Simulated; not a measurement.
An input (PBEsol, scalar-relativistic without spin-orbit coupling, earlier PAW set):

Input:
```yaml
crystal:
  lattice:
    - [4.5554491726, 0, 0]
    - [0, 4.5554491726, 0]
    - [0, 0, 15]
  atoms:
    - { symbol: Te, position: [0.25, -0.25, 0.5] }
    - { symbol: Pb, position: [0.75, 0.25, 0.5] }
basis: { ecutwfc: 420, ecutrho_ratio: 4, xc_grid: 2, fft_grid_basis: typed }
kpoints: { mp_grid: { grid: [7, 7, 1] } }
hamiltonian:
  xc: pbesol
  dispersion: none
  pseudopotentials: { paw: { folder: ./paw }, kind: paw }
scf: { occupations: { method: fermi_dirac, width: 0.05 }, convergence: { dr2_threshold: 0.0000000002 } }
relax: { f_tol: 0.01, max_steps: 50 }
output: { forces: true, stress: true }
checkpoint: { write: state.ck, write_every: 1000 }
```

Question: Which symmetry and how many k-points will the program report, and about how many plane waves at Γ?

Answer: Space group P4/mmm (ITA 123) with 16 operations, k-points 10 of 49, and 6083 plane waves at Γ.

No phonon test of stability was made. The cell was made from PbTe in the rock salt structure (space group Fm-3m, No. 225) by this change: a free-standing slab of 1 layer (2 atoms, 2 a layer) is cut normal to the z axis, with 15 Å of vacuum and the in-plane cell held at bulk; forces were under the threshold from the start, so the atoms kept their bulk positions.
